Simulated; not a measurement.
Defect migration in monoclinic ZrO2 strained by +1.5 % along x and y, z held: interstitial H, charge state -1. Level of theory: PBE, PAW (plane waves to 420 eV).

96-site cell at the strained lattice (strain from the relaxed PBE one, atoms relaxed), the Γ point alone, smearing 0.01 eV, spin-restricted, no finite-size correction. No zero-point or tunnelling terms. The charge state is imposed; whether it is stable for some Fermi level was not computed. Sites that were not tried may lie lower. At one site or more, about 1.0 electron(s) of the cell lie at energies of the host's conduction band, so they may not be on the defect.

Barriers: single points on a 2×2×2 k-point mesh shifted by half a step at the bands' geometries (they differ from the bands' own by up to 0.13 eV, and are uncertain by about as much).

Relaxed starting cell (atoms counted from 1):

```yaml
crystal:
  lattice:
    - [10.53436, 0.00000, 0.00000]
    - [0.00000, 10.64080, 0.00000]
    - [-1.83419, 0.00000, 10.60481]
  atoms:
    - { symbol: Zr, position: [0.13435, 0.22549, 0.35456] }
    - { symbol: Zr, position: [0.13511, 0.22628, 0.85426] }
    - { symbol: Zr, position: [0.13474, 0.72640, 0.35572] }
    - { symbol: Zr, position: [0.13590, 0.72817, 0.85455] }
    - { symbol: Zr, position: [0.63248, 0.21296, 0.34833] }
    - { symbol: Zr, position: [0.63482, 0.22411, 0.85812] }
    - { symbol: Zr, position: [0.63617, 0.72538, 0.35518] }
    - { symbol: Zr, position: [0.63673, 0.72672, 0.85531] }
    - { symbol: Zr, position: [0.36074, 0.27567, 0.14324] }
    - { symbol: Zr, position: [0.36092, 0.27164, 0.64454] }
    - { symbol: Zr, position: [0.36105, 0.77290, 0.14649] }
    - { symbol: Zr, position: [0.36039, 0.77121, 0.64541] }
    - { symbol: Zr, position: [0.86130, 0.27216, 0.14259] }
    - { symbol: Zr, position: [0.85905, 0.27185, 0.64232] }
    - { symbol: Zr, position: [0.86487, 0.77198, 0.14271] }
    - { symbol: Zr, position: [0.86064, 0.77268, 0.64335] }
    - { symbol: Zr, position: [0.36223, 0.47441, 0.39322] }
    - { symbol: Zr, position: [0.36214, 0.47774, 0.89392] }
    - { symbol: Zr, position: [0.35988, 0.97688, 0.39719] }
    - { symbol: Zr, position: [0.36326, 0.97747, 0.89619] }
    - { symbol: Zr, position: [0.85958, 0.47327, 0.39301] }
    - { symbol: Zr, position: [0.86202, 0.47649, 0.89368] }
    - { symbol: Zr, position: [0.85427, 0.97849, 0.39064] }
    - { symbol: Zr, position: [0.86015, 0.97738, 0.89462] }
    - { symbol: Zr, position: [0.13737, 0.02343, 0.10515] }
    - { symbol: Zr, position: [0.13261, 0.02155, 0.60428] }
    - { symbol: Zr, position: [0.13658, 0.52281, 0.10402] }
    - { symbol: Zr, position: [0.13462, 0.52219, 0.60384] }
    - { symbol: Zr, position: [0.63727, 0.02206, 0.11537] }
    - { symbol: Zr, position: [0.63257, 0.02310, 0.60640] }
    - { symbol: Zr, position: [0.63694, 0.52288, 0.10585] }
    - { symbol: Zr, position: [0.63562, 0.52134, 0.60480] }
    - { symbol: O, position: [0.02920, 0.08582, 0.42395] }
    - { symbol: O, position: [0.03084, 0.08667, 0.92416] }
    - { symbol: O, position: [0.03033, 0.58577, 0.42521] }
    - { symbol: O, position: [0.03061, 0.58804, 0.92367] }
    - { symbol: O, position: [0.51486, 0.09944, 0.44027] }
    - { symbol: O, position: [0.53073, 0.08516, 0.92823] }
    - { symbol: O, position: [0.53145, 0.58465, 0.42481] }
    - { symbol: O, position: [0.53154, 0.58685, 0.92465] }
    - { symbol: O, position: [0.46402, 0.41855, 0.07465] }
    - { symbol: O, position: [0.46693, 0.41091, 0.57440] }
    - { symbol: O, position: [0.46625, 0.91512, 0.07915] }
    - { symbol: O, position: [0.46614, 0.91033, 0.57627] }
    - { symbol: O, position: [0.96843, 0.41444, 0.07143] }
    - { symbol: O, position: [0.96694, 0.41097, 0.57357] }
    - { symbol: O, position: [0.96825, 0.91318, 0.07304] }
    - { symbol: O, position: [0.96346, 0.91235, 0.57169] }
    - { symbol: O, position: [0.46545, 0.33525, 0.32275] }
    - { symbol: O, position: [0.46595, 0.33672, 0.82564] }
    - { symbol: O, position: [0.46658, 0.83705, 0.32697] }
    - { symbol: O, position: [0.46620, 0.83545, 0.82614] }
    - { symbol: O, position: [0.96962, 0.33931, 0.32219] }
    - { symbol: O, position: [0.96604, 0.33672, 0.82200] }
    - { symbol: O, position: [0.96829, 0.83647, 0.32415] }
    - { symbol: O, position: [0.96638, 0.83736, 0.82294] }
    - { symbol: O, position: [0.03535, 0.16584, 0.17225] }
    - { symbol: O, position: [0.02869, 0.16177, 0.67438] }
    - { symbol: O, position: [0.03276, 0.66198, 0.17547] }
    - { symbol: O, position: [0.03058, 0.66310, 0.67425] }
    - { symbol: O, position: [0.53453, 0.17681, 0.16438] }
    - { symbol: O, position: [0.52836, 0.15973, 0.68259] }
    - { symbol: O, position: [0.53120, 0.66441, 0.17521] }
    - { symbol: O, position: [0.53052, 0.66149, 0.67521] }
    - { symbol: O, position: [0.22707, 0.37002, 0.48479] }
    - { symbol: O, position: [0.22603, 0.37178, 0.98430] }
    - { symbol: O, position: [0.22561, 0.87042, 0.48718] }
    - { symbol: O, position: [0.22729, 0.87182, 0.98644] }
    - { symbol: O, position: [0.72808, 0.36515, 0.48457] }
    - { symbol: O, position: [0.72640, 0.37112, 0.98515] }
    - { symbol: O, position: [0.72339, 0.86815, 0.48557] }
    - { symbol: O, position: [0.72786, 0.86973, 0.98536] }
    - { symbol: O, position: [0.27131, 0.12931, 0.01386] }
    - { symbol: O, position: [0.26683, 0.12758, 0.51560] }
    - { symbol: O, position: [0.27070, 0.62990, 0.01326] }
    - { symbol: O, position: [0.27068, 0.62786, 0.51441] }
    - { symbol: O, position: [0.77152, 0.12718, 0.01092] }
    - { symbol: O, position: [0.76781, 0.12187, 0.51047] }
    - { symbol: O, position: [0.77179, 0.62732, 0.01336] }
    - { symbol: O, position: [0.77100, 0.62612, 0.51374] }
    - { symbol: O, position: [0.27231, 0.12084, 0.26422] }
    - { symbol: O, position: [0.26961, 0.12036, 0.76466] }
    - { symbol: O, position: [0.27262, 0.62158, 0.26426] }
    - { symbol: O, position: [0.27057, 0.62107, 0.76360] }
    - { symbol: O, position: [0.79367, 0.13089, 0.25742] }
    - { symbol: O, position: [0.76989, 0.12145, 0.76169] }
    - { symbol: O, position: [0.77089, 0.61916, 0.26383] }
    - { symbol: O, position: [0.77103, 0.62116, 0.76337] }
    - { symbol: O, position: [0.22624, 0.38010, 0.23469] }
    - { symbol: O, position: [0.22626, 0.37779, 0.73439] }
    - { symbol: O, position: [0.22584, 0.87851, 0.23631] }
    - { symbol: O, position: [0.22559, 0.87764, 0.73610] }
    - { symbol: O, position: [0.72759, 0.37966, 0.23391] }
    - { symbol: O, position: [0.72614, 0.37826, 0.73468] }
    - { symbol: O, position: [0.73364, 0.87085, 0.23354] }
    - { symbol: O, position: [0.72564, 0.87829, 0.73609] }
    - { symbol: H, position: [0.62928, 0.02871, 0.30350] }
```
Cell charge -1.

End state 1 differs by these moves (Å; atoms that move under 0.08 Å are left out):

```csv
atom,element,Δx,Δy,Δz
5,Zr,0.05,0.17,0.11
9,Zr,-0.13,0.06,-0.01
29,Zr,0.15,-0.11,-0.20
37,O,0.21,-0.16,-0.20
38,O,0.06,-0.03,-0.06
45,O,-0.06,0.03,0.06
53,O,-0.08,-0.08,0.05
61,O,-0.16,-0.25,0.09
62,O,0.06,0.06,-0.12
78,O,0.04,0.09,0.01
85,O,-0.31,-0.13,0.02
93,O,-0.08,-0.06,0.03
95,O,-0.09,0.04,0.03
97,H,-1.51,0.57,-1.21
```

**Question.** Give the forward and backward barriers to end state 1 at the level PBE, PAW.

**Answer.** forward 2.35 eV, backward 0.63 eV; at the saddle point atom 97 has neighbours O at 1.17, O at 2.19; Zr at 2.02 Å. The saddle point's order was not checked.

End state 2 differs by these moves (Å; atoms that move under 0.08 Å are left out):

| atom | element | Δx | Δy | Δz |
|---|---|---|---|---|
| 5 | Zr | 0.03 | 0.14 | 0.03 |
| 11 | Zr | 0.03 | 0.14 | 0.03 |
| 19 | Zr | 0.02 | 0.00 | -0.15 |
| 29 | Zr | 0.02 | 0.00 | -0.15 |
| 37 | O | 0.20 | -0.17 | -0.23 |
| 43 | O | 0.20 | -0.17 | -0.23 |
| 51 | O | -0.06 | -0.16 | 0.07 |
| 52 | O | 0.04 | 0.04 | -0.11 |
| 55 | O | -0.08 | -0.04 | 0.02 |
| 57 | O | -0.08 | -0.04 | 0.02 |
| 61 | O | -0.06 | -0.16 | 0.07 |
| 62 | O | 0.04 | 0.04 | -0.11 |
| 81 | O | -0.10 | 0.08 | 0.00 |
| 85 | O | -0.25 | -0.11 | 0.05 |
| 91 | O | -0.25 | -0.11 | 0.05 |
| 95 | O | -0.10 | 0.08 | 0.00 |
| 97 | H | -2.56 | -0.62 | -1.15 |

**Question.** Give the forward and backward barriers to end state 2 at the level PBE, PAW.

**Answer.** forward 0.48 eV, backward 0.48 eV; at the saddle point atom 97 has neighbours 2 O at 2.27, 2 O at 2.28; 2 Zr at 2.07 Å. The saddle point's order was not checked, and it lies on a symmetry element of the cell, where a band can be held.
